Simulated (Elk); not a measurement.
A self-consistent single point of TePb₂Se (P1, 4 atoms in the cell) with Elk.

Computed with PBEsol, all-electron FP-LAPW, Elk's shipped species files, default APW+lo basis (Elk 10.2.4).

```yaml
crystal:
  lattice:
    - [2.24710, 1.29736, 7.33500]
    - [-2.24710, 1.29736, 7.33500]
    - [0.00000, -2.59473, 7.33500]
  atoms:
    - { symbol: Te, position: [0.49703, 0.50014, 0.50321] }
    - { symbol: Pb, position: [0.75391, 0.73928, 0.74052] }
    - { symbol: Pb, position: [0.25232, 0.25663, 0.25605] }
    - { symbol: Se, position: [0.99674, 0.00395, 0.00021] }
```

Reference input (self-consistent single point, DFT, LDA (PW92), all-electron FP-LAPW, Elk's shipped species files, default APW+lo basis): xctype = 3; rgkmax = 7; stype = 0; swidth = 0.0001 Ha; ngridk = 3 3 3. This run's input differs from it in these lines:

```diff
@@ -4,3 +4,3 @@
 xctype
-  3
+  22
```

Log, with long lists cut:

```
│ Self-consistent loop started │
│ Loop number : 1 │
 total energy                :     -51084.2881537
│ Loop number : 2 │
 total energy                :     -51084.3182294
RMS change in Kohn-Sham potential (target) :   0.1602531281     (  0.1000000000E-05)
Absolute change in total energy (target)   :   0.3007566901E-01 (  0.1000000000E-03)
│ Loop number : 3 │
 total energy                :     -51083.6282953
RMS change in Kohn-Sham potential (target) :   0.1502921101     (  0.1000000000E-05)
Absolute change in total energy (target)   :   0.6824151878     (  0.1000000000E-03)
│ Loop number : 4 │
   [... lines left out ...]
Absolute change in total energy (target)   :   0.1126716059E-02 (  0.1000000000E-03)
│ Loop number : 15 │
 total energy                :     -51069.0211134
RMS change in Kohn-Sham potential (target) :   0.4014487767E-06 (  0.1000000000E-05)
Absolute change in total energy (target)   :   0.2973988521E-03 (  0.1000000000E-03)
│ Loop number : 16 │
 total energy                :     -51069.0211315
RMS change in Kohn-Sham potential (target) :   0.8109266476E-07 (  0.1000000000E-05)
Absolute change in total energy (target)   :   0.5620746379E-04 (  0.1000000000E-03)
Convergence targets achieved

│ Loop number : 17 │

Energies :
 Fermi                       :     0.162086922397
 total energy                :     -51069.0211319

Density of states at Fermi energy :   0.8683931991E-05
 (states/Hartree/unit cell)

Estimated indirect band gap :   0.2135348504E-01
 from k-point      1 to k-point      1
Estimated direct band gap   :   0.2135348504E-01
 at k-point      1

Charges :
 core                        :    190.0000000
 valence                     :    60.00000000
 interstitial                :    7.293487049
 muffin-tins (core leakage)
  species :    1 (Te)
   atom    1                 :    49.94919557     (  0.4045649431E-03)
  species :    2 (Pb)
   atom    1                 :    80.17939470     (  0.1181958150E-02)
   atom    2                 :    80.17800808     (  0.1181677969E-02)
  species :    3 (Se)
   atom    1                 :    32.39991460     (  0.5836617671E-04)
 total in muffin-tins        :    242.7065130
 total calculated charge     :    249.9833685
 total charge                :    250.0000000
 error                       :   0.1663151090E-01

│ Self-consistent loop stopped │
```

The run converged in 17 iterations. The count includes the last loop, which Elk runs after its targets are met. Against the reference run the gap on the mesh moves little (0.573 to 0.581 eV).

The starting cell comes from a database of computed structures (which also holds hypothetical and non-ambient phases and stackings), without a prior relaxation at this level. Its atoms were displaced at random from the sites of space group no. 166. Spin-orbit coupling is off. Values depend on the basis (sphere radii, cutoffs, local orbitals), which need not be converged.

Cost on one core of a shared machine: roughly 40 s.
